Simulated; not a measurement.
Reference: GaP (F-43m), PBEsol with spin-orbit coupling, rigid bands (plane waves, PAW); axes and stresses refer to this cell.

```
CELL_PARAMETERS angstrom
      0.00000     2.71922     2.71922
      2.71922     0.00000     2.71922
      2.71922     2.71922     0.00000
ATOMIC_POSITIONS crystal
  Ga 0.00000 0.00000 0.00000
  P  0.25000 0.25000 0.25000
```

The electron conductivity mass is 0.35 mₑ, the Seebeck coefficient, n-type 1e19 cm⁻³ comes out as -332 μV/K and the Seebeck coefficient, p-type 1e19 cm⁻³ comes out as 318 μV/K.

Change: biaxial stress xx = yy = 2 GPa (compression positive). What happens to electron conductivity mass, Seebeck coefficient, n-type 1e19 cm⁻³, Seebeck coefficient, p-type 1e19 cm⁻³?

electron conductivity mass moves little, to 0.34 mₑ; Seebeck coefficient, n-type 1e19 cm⁻³ decreases in size to -294 μV/K; Seebeck coefficient, p-type 1e19 cm⁻³ shrinks to 279 μV/K.

Change: hydrostatic pressure -2 GPa. What happens to electron conductivity mass, Seebeck coefficient, n-type 1e19 cm⁻³, Seebeck coefficient, p-type 1e19 cm⁻³?

electron conductivity mass decreases to 0.32 mₑ; Seebeck coefficient, n-type 1e19 cm⁻³ increases in size to -362 μV/K; Seebeck coefficient, p-type 1e19 cm⁻³ moves little, to 321 μV/K.

Change: hydrostatic pressure 10 GPa. What happens to electron conductivity mass, Seebeck coefficient, n-type 1e19 cm⁻³, Seebeck coefficient, p-type 1e19 cm⁻³?

electron conductivity mass moves little, to 0.34 mₑ; Seebeck coefficient, n-type 1e19 cm⁻³ moves little, to -331 μV/K; Seebeck coefficient, p-type 1e19 cm⁻³ moves little, to 309 μV/K.

Change: uniaxial stress zz = -1 GPa (compression positive). What happens to electron conductivity mass, Seebeck coefficient, n-type 1e19 cm⁻³, Seebeck coefficient, p-type 1e19 cm⁻³?

electron conductivity mass moves little, to 0.34 mₑ; Seebeck coefficient, n-type 1e19 cm⁻³ decreases in size to -300 μV/K; Seebeck coefficient, p-type 1e19 cm⁻³ shrinks to 300 μV/K.

Change: uniaxial stress zz = -2 GPa (compression positive). What happens to electron conductivity mass, Seebeck coefficient, n-type 1e19 cm⁻³, Seebeck coefficient, p-type 1e19 cm⁻³?

electron conductivity mass moves little, to 0.34 mₑ; Seebeck coefficient, n-type 1e19 cm⁻³ decreases in size to -295 μV/K; Seebeck coefficient, p-type 1e19 cm⁻³ falls to 282 μV/K.

Change: uniaxial stress zz = 2 GPa (compression positive). What happens to electron conductivity mass, Seebeck coefficient, n-type 1e19 cm⁻³, Seebeck coefficient, p-type 1e19 cm⁻³?

electron conductivity mass decreases to 0.33 mₑ; Seebeck coefficient, n-type 1e19 cm⁻³ decreases in size to -231 μV/K; Seebeck coefficient, p-type 1e19 cm⁻³ falls to 234 μV/K.

Masses are for dilute carriers at 300 K, harmonic means over directions unless an axis is named. Seebeck coefficients are for the stated density at 300 K, with one relaxation time for all states and whether or not that doping can be reached. Stresses and pressures are the targets of the relaxation.  The structure type is held under load, also where the real crystal would transform.
